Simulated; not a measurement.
W: tensor shear ε_xy = +1.71 %

Start from W in the bcc (W type) structure (space group Im-3m, No. 229; a = 3.1838 Å; relaxed with 0.1 eV smearing). Axes: x, y, z lie along the cube axes.

Perturbation: a pure shear with ε_xy = ε_yx = 0.0171, atoms relaxed at fixed cell.

Computed with PBE, PAW, 420 eV (spin-orbit coupling left out). Settings: 29×29×29 k-points, 0.1 eV Fermi–Dirac smearing.

```csv
quantity,base,changed,shift
volume per atom,16.14 Å³,16.13 Å³,-0.005 Å³
space group,Im-3m (No. 229),Fmmm (No. 69),–
shortest interatomic distance,2.757 Å,2.726 Å,-0.031 Å
energy relative to the base (free energy F),0 meV/atom,+8.3 meV/atom,+8.3 meV/atom
"pressure (mean of the normal stresses, compression positive)",0.0 GPa,0.3 GPa,+0.3 GPa
band gap,zero,zero,–
"stress (xx, yy, zz, yz, xz, xy; compression positive)",–,"(0.3, 0.3, 0.4, 0.0, 0.0, -4.9) GPa",–
```

The cells carry an imposed strain or load. No phonon test of stability was made. All final runs are without spin polarisation.
